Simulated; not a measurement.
Input:

```yaml
crystal:
  lattice:
    - [0.00000, 2.17129, 2.24047]
    - [2.17129, 0.00000, 2.24047]
    - [2.17129, 2.17129, 0.00000]
  atoms:
    - { symbol: Al, position: [0.00000, 0.00000, 0.00000] }
    - { symbol: N, position: [0.25000, 0.25000, 0.25000] }
```

The numbers are results of r2SCAN with spin-orbit coupling, rigid bands (plane waves, PAW), not measurements. Condition of this run: uniaxial stress along [001] of -4.5 GPa (compression positive) (the target of the relaxation). Cell: cell and atoms relaxed with PBEsol, then loaded as said.

Predict the electron conductivity mass (n e² τ/σ) at 300 K, by direction if it differs.

0.40 (x), 0.40 (y), 0.35 (z) mₑ.

Predict the hole conductivity mass (n e² τ/σ) at 300 K, by direction if it differs.

1.03 (x), 1.03 (y), 1.87 (z) mₑ.

And the band gap?

3.83 eV at this level; semilocal functionals usually fall short of the measured gap.

Rigid bands, one relaxation time for all states, no polarons. Geometry: cell and atoms relaxed with PBEsol.

AlN under load (space group I-4m2) is not the form stable at room temperature and pressure; it is a metastable, high-pressure, high- or low-temperature or hypothetical form.
